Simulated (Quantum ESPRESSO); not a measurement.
```yaml
crystal:
  lattice:
    - [2.15466, -5.67426, 0.00000]
    - [2.15466, 5.67426, 0.00000]
    - [0.00000, 0.00000, 4.49076]
  atoms:
    - { symbol: Cs, position: [0.86163, 0.13837, 0.77009] }
    - { symbol: Cs, position: [0.13837, 0.86163, 0.23669] }
    - { symbol: H, position: [0.53301, 0.46699, 0.60760] }
    - { symbol: H, position: [0.46699, 0.53301, 0.10760] }
    - { symbol: O, position: [0.59166, 0.40834, 0.76542] }
    - { symbol: O, position: [0.40834, 0.59166, 0.26542] }
```

Level of theory: LDA (PZ), GBRV 1.5 ultrasoft (LDA) pseudopotentials (plane waves; Quantum ESPRESSO).

The set-up and first iterations of a Quantum ESPRESSO log for CsHO (Cm, 6 atoms in the cell):

```
     Message from routine setup:
     using ibrav=0 with symmetry is DISCOURAGED, use correct ibrav instead
     G-vector sticks info
     --------------------
     sticks:   dense  smooth     PW     G-vecs:    dense   smooth      PW
     Sum        1387    1119    327                35401    25297    4109

     bravais-lattice index     =            0
     lattice parameter (alat)  =      11.4698  a.u.
     unit-cell volume          =     741.0280 (a.u.)^3
     number of atoms/cell      =            6
     number of atomic types    =            3
     number of electrons       =        32.00
     number of Kohn-Sham states=           18
     kinetic-energy cutoff     =      40.0000  Ry
     charge density cutoff     =     200.0000  Ry
     scf convergence threshold =      1.0E-09
     mixing beta               =       0.7000
     number of iterations used =            8  plain     mixing
     energy convergence thresh.=      1.0E-04
     force convergence thresh. =      3.9E-05
   [... lines left out ...]

     atomic species   valence    mass     pseudopotential
     Cs                9.00   132.90550     Cs( 1.00)
     H                 1.00     1.00800     H ( 1.00)
     O                 6.00    15.99900     O ( 1.00)

      2 Sym. Ops. (no inversion) found

   Cartesian axes

     site n.     atom                  positions (alat units)
         1        Cs     tau(   1) = (   0.3549936  -0.6761532   0.5697751  )
         2        Cs     tau(   2) = (   0.3549936   0.6761532   0.1751220  )
         3        H      tau(   3) = (   0.3549936  -0.0617200   0.4495507  )
         4        H      tau(   4) = (   0.3549936   0.0617200   0.0796110  )
         5        O      tau(   5) = (   0.3549936  -0.1713801   0.5663184  )
         6        O      tau(   6) = (   0.3549936   0.1713801   0.1963788  )

     number of k points=    10
                       cart. coord. in units 2pi/alat
        k(    1) = (   0.0000000   0.0000000   0.0000000), wk =   0.0740741
        k(    2) = (   0.0000000   0.0000000   0.4505239), wk =   0.1481481
        k(    3) = (   0.4694921   0.1782781   0.0000000), wk =   0.2962963
   [... 7 lines left out ...]

     Dense  grid:    35401 G-vectors     FFT dimensions: (  54,  54,  40)

     Smooth grid:    25297 G-vectors     FFT dimensions: (  48,  48,  36)

     Initial potential from superposition of free atoms

     starting charge      31.9363, renormalised to      32.0000
     Self-consistent Calculation

     iteration #  1     ecut=    40.00 Ry     beta= 0.70

     total energy              =    -192.61676036 Ry
     estimated scf accuracy    <       1.24648664 Ry

     iteration #  2     ecut=    40.00 Ry     beta= 0.70

     total energy              =    -192.59560325 Ry
     estimated scf accuracy    <       3.12431416 Ry

     iteration #  3     ecut=    40.00 Ry     beta= 0.70

     total energy              =    -193.22781077 Ry
     estimated scf accuracy    <       0.02912079 Ry
```

Q: Will this run converge, and how will it end?

A: The relaxation ended unconverged. Each SCF cycle is no trouble, but BFGS gave up after 34 SCF cycles and 30 steps, its history already reset, with a gradient error of 1.1e-4 Ry/bohr against the tight 3.9e-5 asked for. The energy had settled by then, so the last geometry is close to a minimum but misses the force threshold. The log goes on:

```
   [... 6 blocks of this kind left out ...]

     iteration # 10     ecut=    40.00 Ry     beta= 0.70

     total energy              =    -193.23292205 Ry
     estimated scf accuracy    <          5.1E-09 Ry

     iteration # 11     ecut=    40.00 Ry     beta= 0.70
     End of self-consistent calculation

     highest occupied, lowest unoccupied level (ev):     4.3324    7.9936

!    total energy              =    -193.23292205 Ry
     estimated scf accuracy    <          5.7E-10 Ry

     convergence has been achieved in  11 iterations

     Forces acting on atoms (cartesian axes, Ry/au):

     atom    1 type  1   force =     0.00000000   -0.00089640   -0.00816022
     atom    2 type  1   force =     0.00000000    0.00093684    0.00144564
     atom    3 type  2   force =     0.00000000    0.03529566   -0.03776950
     atom    4 type  2   force =     0.00000000   -0.03615341   -0.03583837
     atom    5 type  3   force =     0.00000000   -0.03298144    0.04027569
     atom    6 type  3   force =     0.00000000    0.03379875    0.04004676

     Total force =     0.103876     Total SCF correction =     0.000019

     BFGS Geometry Optimization
     Energy error            =      1.1E-02 Ry
   [... lines left out ...]
     highest occupied, lowest unoccupied level (ev):     4.4169    7.9528
!    total energy              =    -193.23860794 Ry
     Total force =     0.000186     Total SCF correction =     0.000002
     Final energy             =    -193.2386079406 Ry
   [... lines left out ...]
Begin final coordinates

ATOMIC_POSITIONS (crystal)
Cs               0.8644222694        0.1355777306        0.7293155376
Cs               0.1353342874        0.8646657126        0.2294992339
H                0.5286298220        0.4713701780        0.6084085382
H                0.4714592424        0.5285407576        0.1080666498
O                0.5813269489        0.4186730511        0.7888636016
O                0.4188274298        0.5811725702        0.2886684389
End final coordinates

   JOB DONE.
```

The starting cell comes from a database of computed structures (which also holds hypothetical and non-ambient phases and stackings), without a prior relaxation at this level. Its lattice was rescaled by up to half a per cent. For this run, on top of that: one atom moved by 0.15 angstrom.

The run was DFT, LDA (PZ), plane waves, GBRV 1.5 ultrasoft (LDA) pseudopotentials. Main settings of its input:

| key | value |
|---|---|
| ecutwfc | 40 Ry |
| ecutrho | 200 Ry |
| occupations | fixed |
| potentials | {Cs: cs_lda_v1.uspp.F.UPF, H: h_lda_v1.4.uspp.F.UPF, O: o_lda_v1.2.uspp.F.UPF} |
| K_POINTS | automatic 3 3 3 0 0 0 |
| forc_conv_thr | 3.9e-05 Ry/bohr |
| nbnd | 18 |
| conv_thr | 1e-09 Ry |
| mixing_beta | 0.7 |
